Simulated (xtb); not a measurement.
xtb 6.7.1, GFN2-xTB: Cu(fmdH)(k2OAc)(dme) (CC1[O][Cu]23([NH]C=[NH]->2)(<-[O]=1)<-[O](C)CC[O]->3C), charge 0, multiplicity 2, 30 atoms. The geometry is a generated start, not checked to be a minimum at this level.

| Property | Value |
|---|---|
| run flags | --grad |
| method | GFN2-xTB |
| --acc | 1 (default) |
| --etemp (K) | 300 (default) |
| basis functions | 78 |
| valence electrons | 89 |

```xyz
30

Cu     0.6563     0.2499     0.5276
C      1.5646    -1.4086     1.9560
N      1.2303    -1.5708     0.6981
N      1.1308    -0.3014     2.4766
H      2.1211    -2.1693     2.5160
H      1.6939    -2.3031     0.1830
H      1.3734    -0.0890     3.4325
C      1.6368     3.7104    -0.7803
C      1.3087     2.3227    -0.2979
O      2.0036     1.3402    -0.6414
O      0.3212     2.1400     0.4600
H      1.2830     4.4433    -0.0609
H      2.7078     3.8049    -0.9348
H      1.1306     3.8755    -1.7296
C     -1.9323    -0.8411     2.0725
O     -1.6623    -0.2499     0.8224
C     -2.0129    -1.0659    -0.2729
C     -1.6665    -0.2746    -1.5349
O     -0.2770    -0.0888    -1.6834
C      0.3852    -1.1233    -2.3809
H     -1.6210    -0.1173     2.8204
H     -1.3649    -1.7676     2.2056
H     -3.0041    -1.0532     2.1721
H     -3.0906    -1.2888    -0.2525
H     -1.4509    -2.0105    -0.2371
H     -2.0872     0.7283    -1.4256
H     -2.0880    -0.7631    -2.4227
H      0.2612    -2.0948    -1.8944
H      1.4375    -0.8485    -2.3825
H      0.0116    -1.1857    -3.4109
```

Charge 0 and multiplicity 2 are set for this test and not shown to be the ground state. GFN-xTB has no spin term: --uhf 1 sets the occupations alone.

One run each on 1 thread. Values of broydamp tried: 0.02, 0.05, 0.1, 0.2, 0.4 (default), 0.6, 0.8, 1.

Task: Predict the course of the SCC iterations along this series.

Result: Fewest SCC iterations, within one of each other: 0.4 (default) with 15, 0.6 with 16, 0.8 with 15, 1 with 16. The count rises to 26 at 0.02. All converge to one solution.

| broydamp | SCC iterations | end |
|---|---|---|
| 0.02 | 26 | same solution |
| 0.05 | 22 | same solution |
| 0.1 | 19 | same solution |
| 0.2 | 17 | same solution |
| 0.4 (default) | 15 | same solution |
| 0.6 | 16 | same solution |
| 0.8 | 15 | same solution |
| 1 | 16 | same solution |
